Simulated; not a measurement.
# ZnSe, response to strain

The parent structure is ZnSe in the zinc blende structure (space group F-43m, No. 216; a = 5.666 Å). Axes: x, y, z lie along the cube axes.

Strains are applied to the cell, with the other cell strains held at zero, and any free atomic positions relax.

The values are results of r2SCAN (plane waves to 500 eV, PAW, no SOC), not measurements.

Notes on the quantities. energy relative to the base: free energy F.

| uniaxial strain ε_zz (%) | energy relative to the base (meV/atom) |
|---|---|
| 0 | 0.0 |
| 0.5 | 0.2 |
| 1 | ? |
| 1.5 | 1.4 |
| 2 | 2.5 |
| 2.5 | 3.9 |
| 3 | 5.7 |

Q: Fit ΔE = Aε² + Bε³ (ε in %) to the rows shown and predict the withheld row.

A: Least squares on the printed values gives A = 0.606 and B = 0.0085 meV/atom (largest residual 0.0 meV/atom). B is too small to be resolved from energies rounded to 0.1 meV/atom, so neither its size nor its sign should be read as the crystal's anharmonicity. The fit predicts 0.6 meV/atom, and the run gives 0.6 meV/atom, in agreement.

Stability against distortions was not tested.

The program is an electronic-structure code.
